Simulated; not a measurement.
## Carrier properties of BP under load (space group P6_3mc)

Data:

```
CELL_PARAMETERS angstrom
      3.16697     0.00000     0.00000
     -1.58348     2.74267     0.00000
      0.00000     0.00000     5.25478
ATOMIC_POSITIONS crystal
  B  0.66667 0.33333 0.50049
  B  0.33333 0.66667 0.00049
  P  0.66667 0.33333 0.87451
  P  0.33333 0.66667 0.37451
```

Computed with PBEsol with spin-orbit coupling, rigid bands (plane waves, PAW). Condition of this run: hydrostatic pressure 2 GPa (the target of the relaxation). Geometry: cell and atoms relaxed with PBEsol, then loaded as said.

| Quantity | Value |
|---|---|
| band gap | 0.76 eV |
| electron conductivity mass (300 K, dilute) | 0.42 (x), 0.42 (y), 0.25 (z) mₑ |
| hole conductivity mass (300 K, dilute) | 0.43 (x), 0.43 (y), 0.59 (z) mₑ |
| effective density of states N_c (300 K) | 1.0e19 cm⁻³ |
| effective density of states N_v (300 K) | 1.1e19 cm⁻³ |
| density-of-states mass, electrons | 0.55 mₑ |
| density-of-states mass, holes | 0.56 mₑ |
| Seebeck coefficient, n-type 1e19 cm⁻³, 300 K | -227 μV/K |
| Seebeck coefficient, p-type 1e19 cm⁻³, 300 K | 253 μV/K |
| best p-type power factor at 300 K for τ = 10 fs (best axis; densities from 1e16 to 1e21 cm⁻³ tried, whether or not they can be reached) | 6.1 μW/(cm·K²) at 1e20 cm⁻³ |

Rigid bands; masses and Seebeck coefficients take one relaxation time τ for all states and one kind of carrier; polarons and phonon drag are left out.

BP under load (space group P6_3mc) is not the form stable at room temperature and pressure; it is a metastable, high-pressure, high- or low-temperature or hypothetical form.
